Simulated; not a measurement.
The reference is GaP in the zinc blende structure (space group F-43m, No. 216; a = 5.4385 Å).

Perturbation: a fraction x = 0.25 of the P sites is given to As, ordered in a cell of 8 atoms (starting symmetry Amm2) and fully relaxed.

The other end (x = 1) is GaAs in the zinc blende structure (space group F-43m, No. 216): 22.65 Å³/atom, gap 0.42 eV.

Levels (PAW): PBEsol (420 eV, without spin-orbit coupling); PBEsol+SOC (420 eV, noncollinear with spin-orbit coupling).

The geometry is relaxed with PBEsol.

| Item | Result |
|---|---|
| PBEsol band gap | 1.25 eV |
| PBEsol width of the top valence band | 2.14 eV |
| PBEsol valence-band top at Γ | 0.00, -0.04, -0.05 eV |
| PBEsol electron mass | 0.69 mₑ along a, 0.33 mₑ along b, 0.21 mₑ along c (at T) |

Problem. How does going to PBEsol+SOC change the band gap, width of the top valence band, valence-band top at Γ and electron mass?

Solution. The band gap drops by 0.05 eV, from 1.25 eV to 1.20 eV; the width of the top valence band grows by 0.02 eV, from 2.14 eV to 2.16 eV; the valence-band top at Γ (three highest Kramers pairs, from the VBM) changes from 0.00, -0.04, -0.05 eV to 0.00, -0.04, -0.20 eV; the electron mass changes from 0.69 mₑ along a, 0.33 mₑ along b, 0.21 mₑ along c (at T) to 0.70 mₑ along a, 0.33 mₑ along b, 0.21 mₑ along c (at T).

Single points use the geometry relaxed with PBEsol. The spin-orbit shifts are approximate. Each cell is one ordered arrangement of few atoms, which overstates ordering effects compared with a random alloy. Effective masses come from finite differences of ±0.01 Å⁻¹. No phonon test of stability was made.
